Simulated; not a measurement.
Starting structure for the (110) surface of germanium, Si on one of 2 atoms under the surface, Cl on every dangling bond (bottom of the slab: built like the top, H on every dangling bond, free).

```
CELL_PARAMETERS angstrom
      4.07294     0.00000     0.00000
      0.00000     5.76000     0.00000
      0.00000     0.00000    32.00000
ATOMIC_POSITIONS crystal
  Ge 0.00000 0.00000 0.29734
  Ge 0.50000 0.75000 0.29734
  Ge 0.50000 0.50000 0.36098
  Ge 0.00000 0.25000 0.36098
  Ge 0.00000 0.00000 0.42462
  Ge 0.50000 0.75000 0.42462
  Ge 0.50000 0.50000 0.48826
  Ge 0.00000 0.25000 0.48826
  Ge 0.00000 0.00000 0.55190
  Ge 0.50000 0.75000 0.55190
  Si 0.50000 0.50000 0.61554
  Ge 0.00000 0.25000 0.61554
  Ge 0.00000 0.00000 0.67918
  Ge 0.50000 0.75000 0.67918
  H  0.00000 0.15737 0.25728
  H  0.50000 0.59263 0.25728
  Cl 0.00000 0.15479 0.74272
  Cl 0.50000 0.59521 0.74272
```

All values below come from PBE (plane waves to 420 eV, PAW).

Set-up: 18 atoms, 15.5 Å thick at the start with caps and adatoms; mesh 7x5x1; 0.025 eV smearing; dipole correction on; 2 atoms held, the rest relaxed; start symmetry kept, larger cells not searched; no spin, no spin-orbit, no U. Held atoms (counted from 1): 7, 8.

Question: Which atoms move most when this structure relaxes, how far, and what energy is gained?

Answer: the energy falls by 0.19 eV; like top atoms buckled by 0.3 Å. In PBE it lies 0.38 eV a 1x1 cell over the lowest computed structure of the same composition (Si on one of 2 surface atoms, Cl on every dangling bond). Moves over a fifth of the largest (Å, atoms counted from 1):

| atom | Δx | Δy | Δz |
|---|---|---|---|
| Cl18 | 0.00 | -0.16 | -0.41 |
| Cl17 | 0.00 | -0.28 | -0.10 |
| Ge14 | 0.00 | 0.03 | -0.25 |
| Ge13 | 0.00 | -0.04 | -0.13 |
| Si11 | 0.00 | -0.01 | -0.11 |
| Ge12 | 0.00 | 0.09 | -0.03 |

Path of the relaxation:

```json
[
 {"step": "1", "E − E_final (eV)": "0.193", "largest force component (eV/Å)": "0.778"},
 {"step": "2", "E − E_final (eV)": "0.036", "largest force component (eV/Å)": "0.457"},
 {"step": "3", "E − E_final (eV)": "0.010", "largest force component (eV/Å)": "0.158"},
 {"step": "4", "E − E_final (eV)": "0.005", "largest force component (eV/Å)": "0.106"},
 {"step": "5", "E − E_final (eV)": "0.005", "largest force component (eV/Å)": "0.109"},
 {"step": "6", "E − E_final (eV)": "0.000", "largest force component (eV/Å)": "0.021"},
 {"step": "7", "E − E_final (eV)": "0.000", "largest force component (eV/Å)": "0.021"},
 {"step": "8", "E − E_final (eV)": "0.000", "largest force component (eV/Å)": "0.010"}
]
```
